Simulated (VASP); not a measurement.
## YN: stress against strain

YN (rock salt, Fm-3m, 14.309 Å³/atom and stress up to 0.16 GPa in the relaxed cell, cube axes along x, y and z) under an equal strain ε along x and y, with z held. PBEsol in VASP (plane waves, PAW), 600 eV, 12×12×12 Γ-centred mesh, Gaussian smearing 0.05 eV; ions are relaxed, or left where forces stay under 0.02 eV/Å, within the symmetry of each cell. Stress is positive for a compressed cell.

Here s stands for strain and y for stress xx.

```
strain (%)  stress xx (GPa)
----------  ---------------
-3.00                     ?
-1.50                  6.95
-1.00                  4.42
-0.50                  2.06
0.00                  -0.16
0.50                  -2.24
1.00                  -4.19
1.50                  -6.01
```

The 7 complete rows are fitted with a straight line, y against s. Means: s 0, y 0.119. About the means, the sum of products is -30.200 and the sum of squares of s is 7.0000; the slope is their ratio. Least squares gives y = 0.119 - 4.3143·s. Residuals (row less fit): 0.360, -0.013, -0.216, -0.279, -0.202, 0.005, 0.342; standard error 0.287 (degrees of freedom: 5). The slope gives the elastic constants C11 + C12 = 431 ± 11 GPa (± standard error of the fit, which holds the terms cut off).

Question: Predict the withheld y at s = -3.00 from the fit, and compare with the calculation.

Answer: y = 0.119 - 4.3143 × (-3.0) = 13.062 GPa. The calculation gives 15.54 GPa, 2.478 GPa above the prediction (11.5 % of the range of y with this row counted in). The row lies outside the fitted rows, so this is an extrapolation. From the scatter of the fitted rows alone, a prediction at this place has a standard error of 0.447 GPa, so the miss is 5.5 times that.

A polynomial of degree 2 through the 12 other runs of the series gives 15.37 there, so most of the miss is curvature that the fit leaves out. This level leaves no gap over 0.05 eV at strain -3.00, -1.50, -1.00, -0.50 %. Rows are the converged runs of the series near zero and its far end, less any whose ions stayed unrelaxed beside relaxed ones; series whose fitted rows scatter by over a few per cent of the range, as at a crossing or softening among them, aren't shown in this form. Most that stay on the fit to the last digits aren't either.
